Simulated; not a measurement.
```yaml
crystal:
  lattice:
    - [-1.68318, 5.15460, -4.22208]
    - [1.68623, -5.13333, -4.19763]
    - [-5.05837, -5.14526, 0.01446]
  atoms:
    - { symbol: P, position: [0.23840, 0.83581, 0.19478] }
    - { symbol: P, position: [0.74250, 0.33075, 0.19808] }
    - { symbol: P, position: [0.98837, 0.07939, 0.69636] }
    - { symbol: As, position: [0.49252, 0.56786, 0.69310] }
    - { symbol: P, position: [0.50831, 0.41277, 0.30203] }
    - { symbol: P, position: [0.01207, 0.93246, 0.29459] }
    - { symbol: P, position: [0.26822, 0.67069, 0.81598] }
    - { symbol: P, position: [0.75685, 0.16266, 0.79979] }
    - { symbol: P, position: [0.71090, 0.86719, 0.05293] }
    - { symbol: P, position: [0.20812, 0.36633, 0.05397] }
    - { symbol: P, position: [0.45695, 0.11262, 0.55044] }
    - { symbol: As, position: [0.94424, 0.62279, 0.55969] }
    - { symbol: P, position: [0.03841, 0.37905, 0.44926] }
    - { symbol: P, position: [0.54218, 0.89243, 0.43594] }
    - { symbol: P, position: [0.80469, 0.63357, 0.95860] }
    - { symbol: P, position: [0.28727, 0.13361, 0.94449] }
```

Methods: PBE+D3(BJ) (plane waves to 420 eV, PAW); PBE+D3(BJ) with spin-orbit coupling (plane waves to 420 eV, PAW); HSE06 (plane waves to 420 eV, PAW). Geometries and values that name no level are of the first. Values not marked SOC have no spin–orbit coupling; PBE gaps are too small against experiment. Its k-point mesh 4×4×4, Fermi–Dirac width 0.01 eV. HSE06 ran on meshes of its own (3×3×3); its edges and gaps are taken over the mesh and over extra points off it, mostly where PBE has its edges.

### Question
Give the composition and order of this alloy cell, and its volume, bond lengths and gap.

### Answer
A 16-atom cell of (P,As) started in the black-phosphorus type structure, site fractions P 0.875, As 0.125, short-range order -0.14 among the nearest mixed sites of the first mixed sublattice (0 is random, a negative value favours unlike neighbours), space group P1 at the end.
```
Quantity                                                                                        Result
--------------------------------------------------------  --------------------------------------------
volume per atom                                                                               18.25 Å³
P–P bonds (within 1.22 times the sum of covalent radii)   2.236 Å on average, from 2.224 to 2.259 (18)
As–P bonds (within 1.22 times the sum of covalent radii)   2.371 Å on average, from 2.358 to 2.388 (6)
PBE gap, zone searched (bands overlap by 0.29 eV)                                  closed or nearly so
HSE06 gap (3×3×3 mesh and points off it)                                                       0.14 eV
PBE+SOC gap over the mesh and listed points off it                                 closed or nearly so
```
